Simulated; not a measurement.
Take Rh in the fcc (Cu type) structure (space group Fm-3m, No. 225; a = 3.755 Å; relaxed with 0.1 eV smearing) as the base. Axes: x, y, z lie along the cube axes.

All numbers come from LDA/PAW, no spin-orbit coupling.

Strains are applied to the cell and any free atomic positions relax.

One change was made to it. Results:

```csv
quantity,base,after
energy relative to the base (free energy F),0 meV/atom,+2.7 meV/atom
shortest interatomic distance,2.655 Å,2.632 Å
```

Question: Which change produced these results?
A) tensor shear ε_xy = +0.57 %
B) tensor shear ε_xy = +1.43 %
C) tensor shear ε_xy = +0.86 %

Answer: C, tensor shear ε_xy = +0.86 %. For comparison, the energy relative to the base in the other runs: tensor shear ε_xy = +0.57 % gives +1.2 meV/atom; tensor shear ε_xy = +1.43 % gives +7.4 meV/atom.

Stability against distortions was not tested. All final runs are without spin polarisation.
